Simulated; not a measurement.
The parent structure is SnSe$_{2}$ in the CdI2 type structure (space group P-3m1, No. 164; a = 3.794 Å, c = 5.744 Å; layered, stacked along the Cartesian z axis). Axes: x lies along a and z along c of the hexagonal cell.

The values are results of plane-wave PAW DFT at the PBEsol-D3(BJ) level (unnamed code 420 eV), no spin-orbit coupling, not measurements.

Strains are applied to the cell and any free atomic positions relax; under biaxial strain the out-of-plane vector relaxes too.

One change was made to it. Results:

The band gap becomes 0.16 eV (base: zero); the pressure (mean of the normal stresses, compression positive) goes from zero to 1.2 GPa; the volume per atom falls by 0.276 Å³, from 23.86 Å³ to 23.59 Å³.

**Question.** Which change produced these results?
A) biaxial strain −1.50 %, plane normal [001], relaxed out of plane
B) biaxial strain −2.50 %, plane normal [001], relaxed out of plane
C) biaxial strain −2.00 %, plane normal [001], relaxed out of plane
D) biaxial strain +1.00 %, plane normal [001], relaxed out of plane

**Answer.** A, biaxial strain −1.50 %, plane normal [001], relaxed out of plane. For comparison, the volume per atom in the other runs: biaxial strain +1.00 %, plane normal [001], relaxed out of plane gives 23.99 Å³; biaxial strain −2.50 %, plane normal [001], relaxed out of plane gives 23.36 Å³; biaxial strain −2.00 %, plane normal [001], relaxed out of plane gives 23.47 Å³.

The mesh was chosen for an insulator and is coarse for the gapless case. Stability against distortions was not tested. All final runs are without spin polarisation. Gaps under 0.05 eV, about the width of the smearing, are given as zero. The zero or small gap of SnSe2 can change with the level of theory.
